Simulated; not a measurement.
The starting structures come from a database of crystals and need not be the phases stable at ambient conditions.

 Where the default PAW files enter, the runs use the earlier of the program's two default sets.

Data:

```xyz
10
Lattice="5.2694 0.0000 0.0000 -2.6347 4.5635 0.0000 2.6347 1.5212 4.6344" Properties=species:S:1:pos:R:3 pbc="T T T"
Li     2.6347     4.5635     3.4758
Li     2.6347     1.5212     1.1586
Nb     0.0000     3.0423     2.3172
Nb     0.0000     0.0000     0.0000
O      1.6345     3.2536     1.1586
O      3.6350     2.8310     3.4758
O     -1.0002     4.3522     1.1586
O      6.2697     1.7325     3.4758
O      4.6352     1.5212     1.1586
O      0.6343     4.5635     3.4758
```

Space group of this cell: R-3c. The cell is taken as given; by LDA its mean pressure is -14.8 GPa.

Transport runs along the normal of the first two printed cell vectors, the (001) plane of the conventional cell.

No gap correction and no spin-orbit coupling; mid-gap values are interpolated between computed energies.

**Question.** Estimate the band gap and the smallest decay constant κ at mid-gap that LDA run with an electronic-structure code returns for this system.

**Answer.** Gap 2.37 eV on a 8×8×8 mesh; κ = 0.264 1/Å, at (0.500, 0.000) of the in-plane reciprocal vectors. At the zone centre, at the nearest computed energy, the slowest state has κ = 0.27 1/Å.
